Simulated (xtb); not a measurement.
xtb 6.7.1, GFN2-xTB: Cd(Br)(NMe2)(dme) (C[N](C)[Cd]1([Br])<-[O](C)CC[O]->1C), 27 atoms. The geometry is a generated start, not checked to be a minimum at this level.

| Quantity | Value |
|---|---|
| method | GFN2-xTB |
| --acc | 1 (default) |
| --etemp (K) | 300 (default) |
| detailed input (--input) | none: ANC optimiser, Lindh (1995) Hessian, microcycle=20, maxdispl=1.0, hlow=0.01 (default) |
| basis functions | 66 |
| valence electrons | 66 |

```xyz
27

Cd     0.0888    -0.8471    -0.7761
Br     2.0052    -0.3075    -2.2841
N     -1.5463    -2.0794    -0.6312
C     -2.4932    -1.7885     0.4217
C     -1.2765    -3.5004    -0.6756
H     -3.4245    -2.3450     0.2398
H     -2.1316    -2.0759     1.4268
H     -2.7270    -0.7221     0.4266
H     -0.8406    -3.8948     0.2638
H     -2.2160    -4.0457    -0.8498
H     -0.5936    -3.7286    -1.4998
C     -0.5255     2.4413    -1.7961
O     -0.3623     1.7439    -0.5752
C      0.6693     2.2952     0.2259
C      0.7629     1.4851     1.5214
O      1.2792     0.1790     1.3359
C      2.6996     0.1187     1.3140
H     -1.3306     1.9428    -2.3375
H      0.3930     2.4131    -2.3939
H     -0.8008     3.4853    -1.6047
H      0.4285     3.3411     0.4694
H      1.6233     2.2689    -0.3225
H     -0.2482     1.3467     1.9128
H      1.3753     2.0269     2.2519
H      3.1226     0.7005     0.4900
H      2.9620    -0.9316     1.1793
H      3.1068     0.4782     2.2675
```

Charge 0 and multiplicity 1 are set for this test and not shown to be the ground state.

The structure is relaxed from this start with --opt LEVEL for the levels crude, sloppy, loose, lax, normal, tight, vtight, extreme, once each. Up to the end of the extreme run atoms move by at most 1.6 Å along an axis.

**Question.** Which level is enough to come within 5 meV of the tightest end point?

**Answer.** normal: 66 cycles against 94, ending 1.1 meV above.

| level | cycles | energy above the extreme run (meV) | gradient norm (eV/Å) |
|---|---|---|---|
| crude | 1 | 70 | 0.18 |
| sloppy | 1 | 70 | 0.18 |
| loose | 1 | 70 | 0.18 |
| lax | 4 | 69 | 0.079 |
| normal | 66 | 1.1 | 0.013 |
| tight | 85 | 0.12 | 0.0081 |
| vtight | 94 | under 0.01 | 0.0073 |
| extreme | 94 | — | 0.0073 |
